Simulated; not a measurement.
## InP: energy against volume

InP (zinc blende, F-43m, 26.457 Å³/atom and stress up to 0.01 GPa in the relaxed cell, cube axes along x, y and z) under an equal strain ε along all three axes. PBE in a plane-wave DFT program (PAW, default set), 420 eV, 10×10×10 Γ-centred mesh, Fermi-Dirac smearing 0.05 eV; ions are relaxed, or left where forces stay under 0.02 eV/Å, within the symmetry of each cell.

Here V stands for volume and E for E less E0.

```csv
volume (Å³/atom),E less E0 (meV/atom),pressure (GPa)
24.9013,19.02,4.15
25.2844,10.49,3.00
25.6714,4.57,1.92
26.0623,1.12,0.92
26.4572,0.00,0.00
26.8560,1.10,-0.86
27.2589,4.29,-1.65
27.6657,9.45,-2.38
28.0766,16.47,-3.06
28.9105,?,?
```

### Question
Fit E against V with the third-order Birch-Murnaghan form, a cubic in V^(-2/3), and predict the withheld value at V = 28.9105.

### Answer
With u = V^(-2/3) - 0.1127, the rows have u = 0.0045696, 0.0033820, 0.0022124, 0.0010605, -0.0000743, -0.0011921, -0.0022935, -0.0033785, -0.0044477. Least squares gives E = 0.009 + 118.5·u + 871538·u² + 2847135·u³. Residuals (row less fit): -0.001, 0.002, 0.002, 0.002, -0.005, -0.001, 0.003, 0.003, -0.002; standard error 0.003 (degrees of freedom: 5). Its minimum lies at u = -0.0000680, so V0 = (0.1126320)^(-3/2) = 26.45. There d²E/du² = 1742000 and d³E/du³ = 1.708e7, so B0 = (4/9) × 26.45^(-7/3) × 1742000 × 0.160218 = 59.5 GPa (the last factor turns the table's units into GPa), and B0' = 4 + (2/3) × 0.1126320 × (1.708e7)/1742000 = 4.7. B0' rests on the cubic coefficient alone and has a standard error well below 0.1 from these residuals. At the withheld row, u = -0.0065395, so E = 0.009 + 118.5 × (-0.0065395) + 871538 × (-0.0065395)² + 2847135 × (-0.0065395)³ = 35.709 meV/atom. The calculation gives 35.59 meV/atom, 0.119 meV/atom below the prediction (0.3 % of the range of E with the withheld row counted). The row lies outside the fitted rows, so this is an extrapolation. The scatter of the fitted rows lies at the last printed digit.

This level leaves no gap over 0.05 eV at strain 3.00 %. Other structures, which can take over under pressure, weren't tried. The same form fitted to the pressure column gives B0' = 4.8; series where the two differ by over 0.4 aren't shown. Rows are the converged runs of the series near zero and its far end, less any whose ions stayed unrelaxed beside relaxed ones; series whose fitted rows scatter by over a few per cent of the range, as at a crossing or softening among them, aren't shown in this form.
